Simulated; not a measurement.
# hcp Sc (0 0 1) on zinc-blende InP (1 1 0) (film strained to the substrate, started from cuts of the bulks and a machine-learned relaxation; slabs In24P24 and Sc32, intermixed at both interfaces)

A periodic stack without vacuum, hcp Sc (0 0 1) on zinc-blende InP (1 1 0) (film strained to the substrate, started from cuts of the bulks and a machine-learned relaxation; slabs In24P24 and Sc32, both on their formulas): substrate slab In24P24, film Sc32, surface cells [[0, 3], [-1, 0]] and [[-4, 0], [-1, -2]], film strained by -4.8 and +3.6 %, outermost planes InP/InP and Sc/Sc as cut, which need not be the usual terminations.

The start was prepared with a machine-learned potential, and the result is one local minimum, with the in-plane cell held and forces under 0.04 eV/Å; the film can end far from its bulk form. Here the slabs have intermixed: at both interfaces P atoms sit in among the Sc atoms, so the interfaces are not abrupt, and the negative heights below mean that the slabs overlap.

Calculation: PBE (plane waves to 420 eV, PAW). Spin–orbit coupling is left out; the runs are not spin-polarised; PBE gaps are too small against experiment. Its k-point mesh 2×5×1, Fermi–Dirac width 0.05 eV.

```
Quantity                                                                                     Result
--------------------------------------------------------------------------------  -----------------
interface area                                                                              75.4 Å²
period                                                                                      25.90 Å
heights between the nearest atoms of the two slabs at the two interfaces          -2.75 and -3.49 Å
P–Sc contacts across the interfaces within 1.22 times the sum of covalent radii     56, mean 2.71 Å
In–Sc contacts across the interfaces within 1.22 times the sum of covalent radii    40, mean 3.20 Å
```

```xyz
80
Lattice="12.6431 0.0012 0.0666 0.0000 5.9614 0.0258 0.1234 2.0475 25.9075" Properties=species:S:1:pos:R:3 pbc="T T T"
In     0.8858     4.4896     2.6262
In     5.9060     4.2017     2.3411
In     9.7452     4.9952     2.8989
In     3.2306     3.0990     1.0425
In     7.9995     1.6464     2.1355
In    10.8448     2.4964     1.2469
In     9.7065     5.0931     7.1829
In     1.3212     5.1193     6.9589
In     5.4922     5.0635     7.0358
In    11.8049     2.1257     5.1879
In     3.4432     2.0353     4.7472
In     7.6361     2.0984     4.9703
In     5.4550     5.1091    11.3982
In     9.6506     5.1220    11.1884
In     1.4092     5.0156    11.1082
In     7.5373     2.0827     9.2184
In    11.8535     2.1189     9.2974
In     3.4207     2.0825     9.1297
In     3.3586     6.4735    14.3262
In     6.1520     5.6274    15.2962
In     9.1639     5.7137    14.9179
In     1.7852     2.8433    12.9121
In     7.6558     2.1581    13.6179
In    11.9091     1.3452    13.7317
P      4.9122     4.1614    -2.2833
P     10.7004     5.6222    -0.4720
P      1.6562     6.1671    -1.3422
P      3.2338     0.8173     2.3834
P      6.6491     0.2590     0.2316
P     11.7884     0.7085     3.0433
P      1.3144     3.5361     4.9360
P      5.5222     3.6049     4.8764
P      9.7226     3.6352     5.1144
P     11.8284     0.5836     7.2241
P      3.4274     0.6328     6.9555
P      7.5893     0.6036     7.0786
P      9.6808     3.5235     9.2118
P      1.3182     3.5695     9.0028
P      5.4806     3.6407     9.2165
P      7.5695     0.6748    11.3904
P     11.8650     0.4757    11.3209
P      3.3367     0.7386    11.3945
P      5.5711     3.6930    13.6411
P      9.8531     3.6658    13.2964
P      2.6231     4.0968    15.1750
P      2.9300     1.2046    17.6826
P      6.0118     2.8373    18.3420
P     12.0508     3.6008    17.3644
Sc     1.1707     8.1125    15.9076
Sc    10.1896     8.8442    15.6399
Sc    11.2028     6.1216    16.9387
Sc     7.8192     7.2797    17.1843
Sc     8.2269     4.3062    17.6145
Sc     5.0956     5.5810    18.1368
Sc     4.7100     2.6833    15.9746
Sc     1.6481     4.9796    17.3643
Sc    10.3540     8.3894    19.0785
Sc     7.6768     9.1787    20.5584
Sc     8.7172     6.1216    20.1448
Sc     3.6389     8.9394    19.4482
Sc     5.7521     7.0067    20.7346
Sc     0.6723     7.9589    19.0538
Sc     2.6719     5.8825    20.1780
Sc    -0.7350     5.1921    19.5436
Sc     0.2712     6.6688    22.3502
Sc     9.9096     7.2861    22.8968
Sc    10.4250     4.0940    21.8681
Sc     6.6900     8.1645    23.5441
Sc     7.6449     5.2663    22.9674
Sc     3.3211     7.7464    22.5056
Sc     4.9472     4.3263    21.8299
Sc     1.0424     3.7419    21.6277
Sc    13.7081     9.2027    27.1731
Sc     8.6753     6.4098    26.1549
Sc     8.9640     3.4342    25.0586
Sc     4.1302     7.8473    25.8824
Sc     5.9593     4.7031    25.5562
Sc    -0.4940     9.5164    24.3161
Sc     2.7727     4.7421    24.0719
Sc     0.3370     6.2948    25.6433
```
